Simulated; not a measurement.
Structure of liquid or glassy (it is in mid-quench) La6Ti14O37 (periodic cell): The frame is taken from the quench, at a set temperature of 1885 K (mean kinetic temperature of the ramp that ends there 2135 K), run with the CHGNet potential and a short-range wall. O atoms were pushed apart under 1.9 Å during the dynamics, to hinder bonds among them. The volume is set by the preparation, not predicted. It is a model cell: composition and starting density were chosen by hand, and all elements were melted together. The stretch lasted under a few ps.

```
La6Ti14O37
1.0
    9.21493     0.00000     0.00000
    0.00000     9.21493     0.00000
    0.00000     0.00000     9.21493
La Ti O
6 14 37
Direct
  0.88944   0.97592   0.67837
  0.82935   0.42675   0.33613
  0.21705   0.77707   0.46730
  0.45111   0.66139   0.16030
  0.48837   0.11884   0.62467
  0.76030   0.46274   0.88334
  0.71553   0.07922   0.11710
  0.59235   0.55773   0.56925
  0.84144   0.74294   0.00294
  0.07316   0.35779   0.65765
  0.31617   0.44812   0.80033
  0.19772   0.77146   0.84888
  0.07736   0.97921   0.05835
  0.81622   0.86456   0.34540
  0.45020   0.33780   0.09969
  0.50480   0.78421   0.77100
  0.03075   0.12686   0.31890
  0.93176   0.61996   0.64427
  0.37398   0.01559   0.21845
  0.25554   0.43105   0.41464
  0.74053   0.95619   0.48996
  0.79143   0.16512   0.28739
  0.51090   0.37897   0.84886
  0.88720   0.41879   0.63492
  0.06999   0.74862   0.04267
  0.11748   0.42078   0.82120
  0.37492   0.07687   0.39084
  0.87152   0.99270   0.98410
  0.29033   0.32470   0.61969
  0.86628   0.55734   0.07417
  0.17608   0.66076   0.69541
  0.63067   0.37295   0.55527
  0.31157   0.48432   0.00108
  0.05431   0.04788   0.49444
  0.94526   0.22571   0.76232
  0.66024   0.23839   0.02965
  0.35919   0.88972   0.67327
  0.10085   0.51940   0.48229
  0.41140   0.11689   0.02477
  0.30958   0.32703   0.25069
  0.93133   0.74696   0.49304
  0.17822   0.11201   0.18121
  0.58037   0.97862   0.22678
  0.04028   0.32392   0.30173
  0.37713   0.78171   0.93339
  0.38356   0.59073   0.38950
  0.66368   0.70226   0.92700
  0.57218   0.42548   0.22733
  0.61766   0.93128   0.73577
  0.10668   0.95367   0.84096
  0.42141   0.62408   0.64377
  0.93674   0.64641   0.82853
  0.75160   0.80377   0.18632
  0.94500   0.98144   0.23533
  0.30127   0.83126   0.25396
  0.70964   0.64368   0.43014
  0.71613   0.63912   0.70215
```

Method: PBE, scalar-relativistic without spin-orbit coupling (plane waves to 420 eV, PAW). Sampling: the zone centre alone; Fermi-Dirac width 0.1 eV; no spin polarisation.

Task: What static pressure (without the ions' kinetic part) does the frame have on this sampling and cutoff?

Result: 5.81 GPa

Task: Give the DFT forces beside those of the CHGNet potential, and the mean absolute difference of the components.

Result: 
```csv
atom,Fx,Fy,Fz,Fx CHGNet,Fy CHGNet,Fz CHGNet
La1,0.28,1.99,1.60,0.16,1.89,1.61
La2,-2.19,0.29,-0.73,-1.86,0.21,-0.52
La3,0.02,1.11,1.86,-0.18,0.92,1.71
La4,2.11,0.43,-0.59,1.87,0.17,-0.48
La5,-0.08,0.06,-0.72,-0.25,0.26,-0.83
La6,-0.79,-4.59,-0.31,-0.57,-4.17,-0.34
Ti7,0.59,0.65,0.99,0.79,0.27,1.35
Ti8,1.55,-0.04,-2.89,1.29,0.37,-2.84
Ti9,0.69,-0.44,2.56,1.05,0.03,2.12
Ti10,-2.41,-6.50,0.09,-2.20,-4.82,-0.30
Ti11,4.06,1.51,0.92,3.46,1.84,0.57
Ti12,-2.01,1.99,2.06,-1.83,2.07,2.12
Ti13,-2.52,-2.22,-2.32,-2.11,-2.07,-1.93
Ti14,0.64,-1.35,3.76,1.11,-1.43,3.84
Ti15,-0.02,-3.13,-1.42,-0.51,-2.69,-1.63
Ti16,0.60,-0.25,-0.33,0.51,-1.25,-0.08
Ti17,0.04,3.65,2.66,-0.12,3.37,2.21
Ti18,-0.94,-1.19,-2.48,-0.71,-1.24,-1.89
Ti19,2.35,1.44,-2.36,1.77,1.66,-2.80
Ti20,3.12,-2.14,-1.81,2.88,-2.46,-1.88
O21,-1.58,1.53,0.62,-1.71,1.60,0.59
O22,0.64,1.22,-0.43,0.62,1.38,-0.64
O23,-2.43,0.22,-0.74,-2.22,0.33,-0.55
O24,-0.92,3.76,-1.71,-0.76,3.36,-2.11
O25,1.38,3.42,-0.49,1.26,3.41,-0.52
O26,0.97,0.95,2.58,1.10,1.16,2.68
O27,0.10,0.76,3.31,0.25,0.90,3.60
O28,0.33,-0.76,0.06,0.10,-0.72,0.15
O29,-0.63,0.58,-1.19,-0.24,0.17,-1.18
O30,-0.44,0.57,1.30,-0.68,-0.14,1.80
O31,-1.24,-0.28,0.30,-1.59,-0.93,0.10
O32,-0.69,-1.33,-0.25,-0.77,-1.70,-0.32
O33,1.04,0.19,0.42,1.10,0.07,0.63
O34,0.50,-0.09,0.47,0.62,-0.55,0.74
O35,1.41,-1.41,-1.30,0.74,-1.62,-1.11
O36,0.32,0.27,0.19,0.08,0.40,0.15
O37,-0.66,0.41,-0.08,-0.89,0.82,-0.43
O38,-1.20,0.59,0.59,-1.61,0.59,0.80
O39,-0.42,1.10,2.13,-0.01,1.12,2.10
O40,0.63,1.29,0.35,0.83,1.56,0.59
O41,2.01,2.10,-0.16,2.24,1.82,-0.14
O42,-1.13,-2.14,-1.86,-0.64,-2.59,-1.93
O43,-1.41,0.27,-0.83,-1.22,-0.14,-0.96
O44,0.79,-0.08,1.03,0.40,0.53,0.76
O45,0.09,-0.24,0.33,0.34,-0.19,0.42
O46,-1.89,-1.42,-0.03,-1.42,-1.04,0.03
O47,-1.05,0.72,1.50,-1.66,0.74,1.40
O48,-0.39,0.58,-1.96,0.12,0.59,-1.44
O49,1.04,1.48,0.59,1.39,1.74,0.52
O50,1.13,-0.82,1.12,1.04,-0.65,1.00
O51,0.10,-0.38,2.65,-0.03,-0.42,2.92
O52,0.49,2.38,1.77,0.94,2.11,1.08
O53,-0.87,-2.27,-3.91,-1.27,-2.29,-4.11
O54,0.91,-4.06,-2.45,0.67,-3.53,-2.36
O55,-0.37,0.16,-1.64,-0.30,-0.37,-1.52
O56,-1.36,-0.55,-1.15,-1.22,-0.53,-1.40
O57,-0.27,0.04,-1.71,-0.16,0.11,-1.33
```
(forces in eV/Å)
Mean absolute difference 0.254 eV/Å against an r.m.s. DFT component of 1.63 eV/Å.
